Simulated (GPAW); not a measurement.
## Short convergence ladders for GaSb (R3m, 2 atoms in the cell)

```yaml
crystal:
  lattice:
    - [0.00000, 3.06525, 3.06525]
    - [3.06525, 0.00000, 3.06525]
    - [3.06525, 3.06525, 0.00000]
  atoms:
    - { symbol: Ga, position: [0.00471, 0.00471, 0.00471] }
    - { symbol: Sb, position: [0.25000, 0.25000, 0.25000] }
```

Base method: PBEsol, GPAW PAW datasets PBEsol (made by gpaw-setup) (plane waves; GPAW).

Base settings: mode = pw; ecut = 550 eV; xc = PBEsol; kpts = 4 4 4; mesh shift (steps) = 0 0 0; occupations.name = fermi-dirac; occupations.width = 0.02 eV; nbands = -6; convergence.bands = -4; symmetry.symmorphic = false.

The count of work is k-points × plane waves × bands × iterations; it is no time. Core times come from one kind of shared machine, to one figure; runs under 30 s give none.

**The k-point mesh at a smearing width of 0.02 eV**

In this ladder: nbands = -8; convergence.bands = default.

Only quantities that move along the ladder and can be compared are tabulated.

| kpts | free energy less the last step's (meV/atom) | pressure (GPa) | largest difference of a force vector from the last step's (eV/Å) | count of work / last | core time / last (rough) |
|---|---|---|---|---|---|
| 3 3 3 | 304.50 | 1.89 | 0.106 | 0.010 | – |
| 4 4 4 | 99.66 | 0.30 | 0.042 | 0.022 | – |
| 6 6 6 | 16.24 | -0.35 | 0.012 | 0.055 | – |
| 10 10 10 | 1.10 | -0.46 | 0.002 | 0.20 | 0.2 |
| 15 15 15 | 0.07 | -0.47 | 0.000 | 0.59 | 0.5 |
| 18 18 18 | 0.00 | -0.47 | 0.000 | 1.0 | 1 |

Coarsest kpts that holds the pressure within 0.2 GPa of the last step, with all finer ones: 6 6 6, at 0.055 of the last step's count of work; the step before is off by 0.77 GPa.

Coarsest kpts that holds the forces within 0.01 eV/Å of the last step, with all finer ones: 10 10 10, at 0.20 of the last step's count of work and about 0.2 of the last step's time; the step before is off by 0.012 eV/Å.

Coarsest kpts that holds the free energy within 5 meV/atom of the last step, with all finer ones: 10 10 10, at 0.20 of the last step's count of work and about 0.2 of the last step's time; the step before is off by 16 meV/atom.

**The width of Gaussian smearing**

In this ladder: kpts = 7 7 7; occupations.name = methfessel-paxton; nbands = -8; convergence.bands = default; occupations.order = 0.

Narrow widths need finer meshes than wide ones, so the last steps can hold mesh noise.

Only quantities that move along the ladder and can be compared are tabulated; pressure and forces are left out, as mesh noise rules them at narrow widths.

```tsv
occupations.width	free energy less the last step's (meV/atom)	energy extrapolated to zero width less the last step's (meV/atom)
1 eV	-29.34	16.60
0.5 eV	-3.87	1.45
0.3 eV	-0.94	0.29
0.2 eV	-0.35	-0.01
0.1 eV	-0.09	-0.03
0.05 eV	0.00	0.00
```

Widest occupations.width that holds the energy extrapolated to zero width within 2 meV/atom of the last step, with all finer ones: 0.5 eV; the step before is off by 17 meV/atom.

Widest occupations.width that holds the free energy within 0.5 meV/atom of the last step, with all finer ones: 0.2 eV; the step before is off by 0.94 meV/atom.

**The SCF threshold**

In this ladder: nbands = -8; convergence.bands = default. Moved along: convergence.density, convergence.eigenstates.

The mesh stays at the base's, so the ladder's end is converged at best in this setting alone.

Only quantities that move along the ladder and can be compared are tabulated.

```tsv
convergence.energy	largest difference of a force vector from the last step's (eV/Å)	count of work / last
0.006 eV/electron	0.014	0.093
0.0006 eV/electron	0.007	0.11
6e-05 eV/electron	0.007	0.12
6e-06 eV/electron	0.001	0.16
6e-07 eV/electron	0.001	0.19
6e-09 eV/electron	0.000	0.31
6e-12 eV/electron	0.000	0.43
6e-14 eV/electron	0.000	1.0
```

Coarsest convergence.energy that holds the forces within 0.01 eV/Å of the last step, with all finer ones: 0.0006 eV/electron, at 0.11 of the last step's count of work; the step before is off by 0.014 eV/Å.

On the base run: the starting cell has typed, rounded lattice constants, without a prior relaxation at this level. Its lattice was rescaled by up to half a per cent. One atom was moved a little off its site on purpose. The run gives no clean gap (levels at the Fermi energy touch, overlap or are partly filled at this smearing), which alone does not show that the compound is a metal. Without a gap this mesh is coarse (it stands for a supercell whose shortest vector is 17 Å).

Left out of this page: 2 runs of the series outside the window shown, repeating another row's setting, or not comparable.
